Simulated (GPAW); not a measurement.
A self-consistent single point of the (001) slab of Al (cut from a parent of space group no. 225; 4 atoms in the cell) with GPAW.

Method of the run: PBEsol, GPAW PAW datasets PBEsol (made by gpaw-setup) (plane waves; GPAW).

The change in words: vacuum of 8 angstrom (first run: 14 Å); pbc: True → (True, True, False); poissonsolver: default → dipolelayer xy. Reference geometry:
```yaml
crystal:
  lattice:
    - [2.87237, 0.00000, 0.00000]
    - [-2.87237, 2.87237, 0.00000]
    - [0.00000, 0.00000, 20.09331]
  atoms:
    - { symbol: Al, position: [0.00000, 0.00000, 0.44946] }
    - { symbol: Al, position: [0.00000, 0.50000, 0.34837] }
    - { symbol: Al, position: [0.00000, 0.00000, 0.65163] }
    - { symbol: Al, position: [0.00000, 0.50000, 0.55054] }
```

Reference input (self-consistent single point, DFT PBEsol, plane waves, GPAW PAW datasets PBEsol (made by gpaw-setup)): mode = pw; ecut = 600 eV; xc = PBEsol; kpts = 7 7 1; mesh shift (steps) = 0 0 0; occupations.name = methfessel-paxton; occupations.width = 0.1 eV; occupations.order = 0; nbands = -12; convergence.density = 1e-05 e/electron; convergence.energy = 1e-05 eV/electron; symmetry.symmorphic = false. This run's input differs from it in these lines:

```diff
@@ -1,3 +1,2 @@
 from ase import Atoms
-from ase.units import GPa
 from gpaw import GPAW
@@ -7,8 +6,8 @@
                     [-2.872374, 2.872374, 0.000000],
-                    [0.000000, 0.000000, 20.093310]],
-              scaled_positions=[[0.000000, 0.000000, 0.449458],
-                                [0.000000, 0.500000, 0.348375],
-                                [0.000000, 0.000000, 0.651625],
-                                [0.000000, 0.500000, 0.550542]],
-              pbc=True)
+                    [0.000000, 0.000000, 14.093296]],
+              scaled_positions=[[0.000000, 0.000000, 0.427940],
+                                [0.000000, 0.500000, 0.283823],
+                                [0.000000, 0.000000, 0.716177],
+                                [0.000000, 0.500000, 0.572060]],
+              pbc=(True, True, False))
 
@@ -21,2 +20,3 @@
             symmetry={'symmorphic': False, 'tolerance': 0.0005},
+            poissonsolver={'dipolelayer': 'xy'},
             maxiter=120,
@@ -31,4 +31,2 @@
 print(forces.round(5))
-stress = atoms.get_stress()
-print('Stress (GPa, Voigt):', (stress / GPa).round(4))
```

The program printed (abridged):

```
     iter     time        total  log10-change:
                         energy   eigst   dens
iter:   1 --:--:--   -15.375420
iter:   2 --:--:--   -15.290414   -1.67  -0.86
iter:   3 --:--:--   -15.233598   -2.63  -0.92
iter:   4 --:--:--   -15.204624   -2.88  -1.06
iter:   5 --:--:--   -15.220586   -3.20  -1.36
iter:   6 --:--:--   -15.199939   -3.57  -1.53
iter:   7 --:--:--   -15.196790   -4.27  -2.00
iter:   8 --:--:--   -15.198999   -4.50  -2.30
iter:   9 --:--:--   -15.196645   -4.53  -2.08
iter:  10 --:--:--   -15.196653   -6.00  -3.00
iter:  11 --:--:--   -15.196654c  -6.77  -3.05
iter:  12 --:--:--   -15.196645c  -6.94  -3.14
iter:  13 --:--:--   -15.196643c  -7.11  -3.35
iter:  14 --:--:--   -15.196643c  -7.95c -3.58
iter:  15 --:--:--   -15.196651c  -7.36  -3.62
iter:  16 --:--:--   -15.196652c  -8.43c -4.02
iter:  17 --:--:--   -15.196653c  -8.84c -4.10
iter:  18 --:--:--   -15.196652c  -9.67c -4.28
iter:  19 --:--:--   -15.196652c -10.08c -4.40
iter:  20 --:--:--   -15.196651c -10.72c -4.49
iter:  21 --:--:--   -15.196651c  -9.67c -4.51
iter:  22 --:--:--   -15.196651c -11.19c -4.95
iter:  23 --:--:--   -15.196651c -10.31c -4.99
iter:  24 --:--:--   -15.196651c -11.54c -5.57c
Converged after 24 iterations.

Dipole moment: (0.000000, 0.000000, -0.000000) |e|*Ang

Energy contributions relative to reference atoms: (reference = -26360.510908)

Kinetic:        +10.146240
Potential:       -5.008234
External:        +0.000000
XC:             -20.309489
Entropy (-ST):   -0.012277
Local:           -0.019030
SIC:             +0.000000
--------------------------
Free energy:    -15.202789
Extrapolated:   -15.196651

Dipole-layer corrected work functions: 4.639796, 4.639796 eV

Showing only first 2 kpts
 Kpt  Band  Eigenvalues  Occupancy
  0     4      0.30548    2.00000
  0     5      3.83671    0.00000
  0     6      5.52230    0.00000
  0     7      7.91945    0.00000

  1     4      0.98381    2.00000
  1     5      3.97099    0.00000
  1     6      4.42868    0.00000
  1     7      5.21528    0.00000

Fermi level: 2.06342

No gap
No difference between direct/indirect transitions
Energy (eV): -15.196651

Forces in eV/Ang:
  0 Al    0.00000    0.00000    0.22312
  1 Al    0.00000    0.00000   -0.16366
  2 Al    0.00000    0.00000    0.16366
  3 Al    0.00000    0.00000   -0.22312
```

The run converged in 24 iterations. Against the reference run the free energy falls by 1.1 meV/atom and the largest force stays at 0.223 eV/Å. The full log also holds: “site-packages/gpaw/utilities/gpts.py:44: UserWarning: Initial realspace grid (18,24,80) inconsistent with symmetries.”. The full log also holds: “site-packages/gpaw/utilities/gpts.py:71: UserWarning: Using symmetrized grid: (24,24,80).”.

The starting cell has typed, rounded lattice constants, without a prior relaxation at this level. The slab is cut from that crystal, and its faces are unrelaxed. Its lattice was rescaled by up to half a per cent.

Cost on one core of a shared machine: roughly 60 s.
